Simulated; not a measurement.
Structure of amorphous Si₃₀N₄₀Co (periodic cell):

```xyz
71
Lattice="9.2823 0.0000 0.0000 0.0000 9.2823 0.0000 0.0000 0.0000 9.2823" Properties=species:S:1:pos:R:3 pbc="T T T"
Si     8.6567     0.7846     8.3872
Si     0.2118     5.4585     1.4227
Si     3.4388     2.5949     2.4712
Si     7.8101     4.4589     3.5856
Si     2.5808     5.2717     9.2091
Si     3.9015     0.1822     7.4921
Si     4.4639     7.5318     5.0493
Si     7.9163     0.7252     1.8185
Si     1.0854     5.8155     6.7581
Si     0.0905     3.0236     6.1436
Si     1.6404     8.1038     8.7110
Si     2.7150     3.6464     4.8672
Si     3.8481     5.7590     2.7324
Si     4.2251     7.6633     1.1615
Si     7.6644     4.8127     8.1505
Si     0.5770     2.9521     1.3798
Si     0.8521     9.0704     6.4731
Si     7.9431     7.4525     8.4354
Si     6.6957     7.3213     3.1221
Si     5.8156     0.5560     9.1474
Si     4.9031     3.4270     8.8371
Si     0.9563     1.3698     3.7272
Si     1.5482     7.2337     4.1842
Si     6.5665     5.6928     5.9182
Si     7.3324     2.2499     4.1915
Si     0.4272     8.0860     2.2181
Si     3.8870     4.9064     6.5533
Si     6.1377     2.9843     1.5414
Si     5.0448     0.5422     4.5291
Si     5.5937     2.6918     6.3534
N      5.4105     6.6686     2.1237
N      0.8719     7.3109     5.7707
N      7.3295     6.3809     7.2839
N      1.5958     8.5066     1.0530
N      4.0246     1.2034     3.3359
N      3.2528     6.9828     3.9098
N      5.8055     8.2976     4.2065
N      1.4234     2.4962     5.0099
N      6.3398     1.2427     1.3681
N      1.3391     4.3173     0.6063
N      0.0149     4.4431     7.2123
N      8.4029     6.0990     0.1984
N      8.5088     1.3747     3.3175
N      6.4661     4.1135     6.8006
N      8.2323     3.4765     4.9369
N      4.1388     3.3502     5.7977
N      7.2060     9.0761     8.5869
N      3.2580     6.1881     1.1694
N      8.9474     1.5823     0.6135
N      7.2335     5.9754     4.2138
N      6.5601     3.8305     0.0408
N      1.7575     2.0902     2.3112
N      0.0772     8.4348     8.0311
N      9.1040     1.4644     6.8943
N      0.6939     6.4925     2.7960
N      2.3026     5.0213     5.8348
N      5.0441     1.7434     7.8990
N      7.9647     8.2802     2.1651
N      4.4191     3.0050     1.1326
N      2.2405     0.0428     7.6257
N      4.9038     6.1661     5.9527
N      3.3215     4.1630     3.2949
N      1.2611     8.9169     3.5938
N      6.4959     3.3734     3.1391
N      3.8024     4.5498     8.2240
N      4.1687     9.0456     5.8602
N      8.8330     4.1251     2.2399
N      6.2380     1.5386     5.2691
N      4.5568     8.6575     8.9730
N      1.9011     6.4676     8.1661
Co     2.9395     9.1270     2.3674
```

The numbers are results of PBE, scalar-relativistic without spin-orbit coupling (plane waves to 420 eV, PAW), not measurements. In the spin-polarised cell the level spacing at the Fermi energy can part levels of unlike spin.

It comes from a melt-quench run on a machine-learned potential (CHGNet), relaxed afterwards by DFT. N atoms were pushed apart under 1.9 Å during the dynamics, to hinder bonds among them. The hot cell started wider than the set density and was brought back towards it in steps. It is the lowest in DFT energy of 2 quenches. It is a model cell: composition and starting density were chosen by hand, and all elements were melted together. No dispersion term was used. Its density started from a set value of 3.04 and ended at 3.04 g/cm³. The quench (nominally 300 K/ps over its main leg) was far faster than any real one, so the model tends to hold more defects than a real film. A cell of this size samples the disorder only roughly. The volume was held where the preparation left it, at a PBE pressure of 1.3 GPa. Stress components on the final sampling reach 5.6 GPa. On a 2×2×2 Γ-centred mesh force components of up to 0.17 eV/Å stay, since the relaxation ran on the zone centre alone. Cycles of charging lowered its energy after that relaxation.

Bonds are counted up to Si-Si 2.60 Å, Si-N 2.14 Å, Si-Co 2.61 Å, N-N 1.70 Å, N-Co 2.36 Å, Co-Co 2.77 Å. Two cations that share two anions don't count as bonded, nor two that share one unless they lie closer than Si-Si 2.38 Å, Si-Co 2.54 Å, Co-Co 2.70 Å.

Problem. Give the coordination numbers, mean bond lengths and angles.

Solution. 
```yaml
Mean coordination of Si by anions: 4.00 (1 with 3, 28 with 4, 1 with 5); 1 close contacts or bonds to cations besides
Mean coordination of N: 3.08 (37 with 3, 3 with 4)
Mean coordination of Co by anions: 3.00 (1 with 3); 1 close contacts or bonds to cations besides
Mean Si-N bond: 1.767 Å (spread 0.067 Å, 120 counted)
Mean N-Co bond: 2.020 Å (spread 0.049 Å, 3 counted)
Bond angle at Si: mean 108.6°, spread 13.4°
Bond angle at N: mean 116.7°, spread 20.1°
Bond angle at Co: mean 110.7°, spread 27.4°
```

Problem. Which atoms depart from the most common coordination of their element?

Solution. Counting Si and Co by their anions: Si14 has 3 (and a bond to Co71 besides); Si15 has 5 (N33 1.82 Å, N51 1.89 Å, N41 1.92 Å, N44 1.94 Å, N42 1.99 Å); N53 has 4 (Si11 1.74 Å, Si18 1.77 Å, Si1 1.81 Å, Si17 1.85 Å); N57 has 4 (Si20 1.89 Å, Si30 1.89 Å, Si21 1.93 Å, Si6 1.98 Å); N63 has 4 (Si22 1.77 Å, Si23 1.81 Å, Si26 1.81 Å, Co71 2.09 Å).

Problem. List the pairs of like atoms that count as bonded by the rules above.

Solution. There are none by these rules.

Problem. What Bader charges do the atoms carry, from a run on the zone centre alone?

Solution. Means (range): Si +3.03 e (+2.40 to +3.15), N -2.29 e (-2.39 to -2.07), Co +0.69 e (+0.69 to +0.69).
```
atom  charge (e)
----  ----------
Si1        +3.06
Si2        +3.06
Si3        +3.11
Si4        +3.11
Si5        +3.15
Si6        +3.04
Si7        +3.11
Si8        +3.08
Si9        +3.05
Si10       +3.08
Si11       +3.10
Si12       +3.11
Si13       +3.00
Si14       +2.40
Si15       +2.97
Si16       +3.08
Si17       +2.40
Si18       +3.07
Si19       +3.07
Si20       +3.08
Si21       +3.04
Si22       +3.07
Si23       +3.08
Si24       +3.06
Si25       +3.13
Si26       +3.05
Si27       +3.12
Si28       +3.08
Si29       +3.11
Si30       +3.09
N31        -2.18
N32        -2.23
N33        -2.30
N34        -2.07
N35        -2.08
N36        -2.28
N37        -2.33
N38        -2.29
N39        -2.33
N40        -2.31
N41        -2.23
N42        -2.21
N43        -2.34
N44        -2.21
N45        -2.35
N46        -2.35
N47        -2.31
N48        -2.32
N49        -2.29
N50        -2.28
N51        -2.24
N52        -2.30
N53        -2.39
N54        -2.22
N55        -2.33
N56        -2.34
N57        -2.30
N58        -2.31
N59        -2.35
N60        -2.29
N61        -2.36
N62        -2.30
N63        -2.23
N64        -2.34
N65        -2.36
N66        -2.32
N67        -2.33
N68        -2.36
N69        -2.29
N70        -2.33
Co71       +0.69
```
